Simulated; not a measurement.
**Response to strain in Al2Cu**

Take Al₂Cu (space group I4/mcm, No. 140; a = 6.0020 Å, c = 4.8145 Å) as the base. Axes: x, y, z lie along a, b, c of the conventional cell.

Strains are applied to the cell and any free atomic positions relax.

Levels (PAW, earlier PAW set): PBEsol (420 eV, scalar-relativistic without spin-orbit coupling); r2SCAN (500 eV, no SOC); PBEsol+SOC (420 eV, spin-orbit coupling included).

Pressures by level, all at the geometries relaxed with PBEsol:

```csv
case,PBEsol,r2SCAN,PBEsol+SOC
base,0.0 GPa,-0.4 GPa,0.0 GPa
isotropic strain +0.49 %,-1.5 GPa,[?],-1.5 GPa
uniaxial strain ε_zz = −1.22 %,1.4 GPa,1.0 GPa,1.3 GPa
"strain tensor (xx, yy, zz, yz, xz, xy) = (+0.54, +1.00, −0.70, −2.02, +0.17, +0.13) %",-0.8 GPa,[?],-0.8 GPa
```

**Question.** What belongs in the blanks?

**Answer.** 
- isotropic strain +0.49 %, r2SCAN: -2.0 GPa
- strain tensor (xx, yy, zz, yz, xz, xy) = (+0.54, +1.00, −0.70, −2.02, +0.17, +0.13) %, r2SCAN: -1.2 GPa

Single points use the geometry relaxed with PBEsol. Their cutoffs differ, which shifts pressures a little. Differences between runs with and without spin-orbit coupling are approximate. Stability against distortions was not tested. The runs without spin-orbit coupling are not spin-polarised.
